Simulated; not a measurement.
Worked example: zone-centre phonon calculation of CrB4 (Immm, 5 atoms in the cell).

Method of the run: LDA (PW92), default PAW files made with PBE (plane waves).

```yaml
crystal:
  lattice:
    - [-1.42058, 2.35917, 2.72173]
    - [1.42058, -2.35917, 2.72173]
    - [1.42058, 2.35917, -2.72173]
  atoms:
    - { symbol: Cr, position: [0.00000, 0.00000, 0.00000] }
    - { symbol: B, position: [0.53800, 0.34213, 0.19587] }
    - { symbol: B, position: [0.46200, 0.65787, 0.80413] }
    - { symbol: B, position: [0.14626, 0.34213, 0.80413] }
    - { symbol: B, position: [0.85374, 0.65787, 0.19587] }
```

Reference input (self-consistent single point, DFT, LDA (PW92), plane waves, default PAW files made with PBE): basis.ecutwfc = 420 eV; kpoints.mp_grid.grid = 10 10 10; hamiltonian.xc = lda; hamiltonian.pseudopotentials = {kind: paw} (the program's default PAW files); scf.occupations.method = gaussian; scf.occupations.width = 0.1 eV. This run's input differs from it in these lines:

```diff
@@ -24,6 +24,6 @@
     width: 0.1
-output:
-  forces: true
-  eigenvalues: true
-  stress: true
+  convergence:
+    dr2_threshold: 1.0e-07 eV
+phonons:
+  method: dfpt
```

Output, abridged:

```
SCF iter   1: F=—  HF=-3923.921328 eV  |F-HF|=—  |Δ(HF+E_count)|=         —  Δρ=2.08e-2  dr2=2.16e-1  ethr=1.77e-3  ⟨swp⟩=6.0  Hψ=24689  notcnv=0
all-band conjugate gradients solve this SCF's bands
preconditioner: auto → Kerker (q_TF=auto, 2.578 Å⁻¹)
SCF iter   2: F=—  HF=-3923.900699 eV  |F-HF|=—  |Δ(HF+E_count)|=   2.06e-2  Δρ=1.03e-2  dr2=5.94e-2  ethr=8.30e-4  ⟨swp⟩=1.7  Hψ=7537  notcnv=0  defer=11
   [... lines left out ...]
SCF iter   4: F=—  HF=-3923.892207 eV  |F-HF|=—  |Δ(HF+E_count)|=   1.55e-4  Δρ=3.79e-4  dr2=3.59e-5  ethr=6.21e-6  ⟨swp⟩=2.3  Hψ=6178  notcnv=0  defer=11
SCF iter   5: F=—  HF=-3923.892205 eV  |F-HF|=—  |Δ(HF+E_count)|=   2.48e-6  Δρ=7.09e-5  dr2=1.92e-6  ethr=1.38e-7  ⟨swp⟩=2.4  Hψ=6947  notcnv=0  defer=11
SCF iter   6: F=—  HF=-3923.892205 eV  |F-HF|=—  |Δ(HF+E_count)|=   2.97e-7  Δρ=1.83e-5  dr2=1.08e-7  ethr=7.40e-9  ⟨swp⟩=2.3  Hψ=7795  notcnv=0  defer=11
SCF iter   7: F=-3923.892205 eV  HF=-3923.892205 eV  |F-HF|=3.75e-9  |Δ(HF+E_count)|=   1.34e-8  Δρ=4.00e-6  dr2=7.11e-9  ethr=3.85e-10  ⟨swp⟩=11.0  Hψ=30321  notcnv=0
SCF 1 converged in 7 iterations: F = -3923.892205 eV  dr2 = 7.11e-9
DFPT response loops at Γ: preconditioner auto → Kerker (q_TF=auto, 2.578 Å⁻¹) (partly filled bands, converged f_vac=0.000) …
Free energy (F): -3923.892205 eV
Internal energy: -3923.889775 eV  (E = F + TS)
E sigma→0 (E₀):  -3923.890990 eV
Entropy (-TS):   -0.002430 eV (-0.486 meV/atom)
Fermi energy:    13.736699 eV
--- Phonons (Γ-DFPT): 6 representative perturbations + reference, on 282 of 1000 k-points (Σ response iterations 24) ---
  k mesh reduced under 2 symmetry operations, with k and −k counted as one. Each operation leaves every solved displacement unchanged or reverses it
  ASR residual: 8.197e-4 → 0.000e0 eV/Å²; symmetrization residual: 3.240e-6 eV/Å²
  ASR residual per site (eV/Å²): 8.20e-4 3.29e-4 3.29e-4 3.29e-4 3.29e-4
  Γ frequencies (cm⁻¹): 0.00 0.00 0.00 385.38 402.10 472.09 476.65 486.78 636.70 665.45 696.83 707.66 711.98 853.20 943.84
  non-analytic LO–TO correction: not included (Born effective charges unavailable; polar crystals: no LO–TO splitting at Γ)
```

The run converged in 7 iterations. 

Summary of the result:
- Free energy E − TS (on the zero of these files) = -3923.8922 eV
- Fermi level (on the code's own zero) = 13.74 eV
- Zone-centre frequencies (cm⁻¹; negative means imaginary) = 0, 0, 0, 385, 402, 472, 477, 487, 637, 665, 697, 708, 712, 853, 944

The starting cell comes from a database of computed structures (which also holds hypothetical and non-ambient phases and stackings), without a prior relaxation at this level. Its lattice was rescaled by up to half a per cent. At this level the cell is stretched (pressure about -6.9 GPa). Spin polarisation is off. Immm is the idealised, more symmetric form of CrB4; its ground state is the distorted Pnnm structure. Real frequencies at the zone centre of this primitive cell don't show that Immm is stable, since a distortion that doubles the cell lies at another q-point.

Cost on one core of a shared machine: roughly 3 min.

Keys are those of the program.
